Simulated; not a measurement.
MoTe2: element substitutions

Take MoTe₂ in the 2H-MoS2 type structure (space group P6_3/mmc, No. 194; a = 3.5419 Å, c = 14.1820 Å; layered, stacked along the Cartesian z axis) as the base.

Each row replaces one element on all its sites; cell and atoms are relaxed.

Computed with r2SCAN+rVV10 (PAW, no spin-orbit coupling), earlier PAW set.

Only one of these keeps a band gap. Which?
A. Mo → Pb
B. Te → S
C. Te → Ge

B, Te → S. Computed: Te → S: 1.01 eV; Te → Ge: zero; Mo → Pb: zero

Spin-orbit coupling, missing from the scalar runs, can matter with Te. Stability against distortions was not tested. As relaxed here, MoGe2 and PbTe2 are hypothetical phases, not in the database extracts checked. The final runs are not spin-polarised. MoGe2 changed shape or symmetry markedly on relaxing and may have left the parent's structure type. MoGe2 has a high density of states at the Fermi level and may be magnetic at this level.
